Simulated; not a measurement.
# TaN under a change: strain tensor (xx, yy, zz, yz, xz, xy) = (−0.40, −0.81, −1.97, −0.09, +0.93, −0.05) %

Consider TaN in the rock salt structure (space group Fm-3m, No. 225; a = 4.416 Å; relaxed with 0.1 eV smearing). Axes: x, y, z lie along the cube axes.

It is then changed as follows: the symmetric strain tensor [-0.0040 -0.0004 0.0093; -0.0004 -0.0081 -0.0009; 0.0093 -0.0009 -0.0197]; the atoms relax in the strained cell.

The values are results of PBE/PAW, no spin-orbit coupling, earlier PAW set, not measurements. Settings: 23×23×23 k-points, 0.1 eV Fermi–Dirac smearing.

The space group becomes P-1 (No. 2) (base: Fm-3m (No. 225)) and the energy increases by 16 meV/atom. The pressure (mean of the normal stresses, compression positive) goes from zero to 11.6 GPa and the band gap remains zero. The stress (xx, yy, zz, yz, xz, xy; compression positive) amounts to (7.1, 9.5, 18.1, 0.1, -1.3, 0.1) GPa.

Cost of the whole job for the changed cell (relaxation, final SCF and bands): very roughly 7 core-minutes.

Stability against distortions was not tested. The final runs are not spin-polarised. This is not the structure that TaN has at room temperature and ambient pressure.
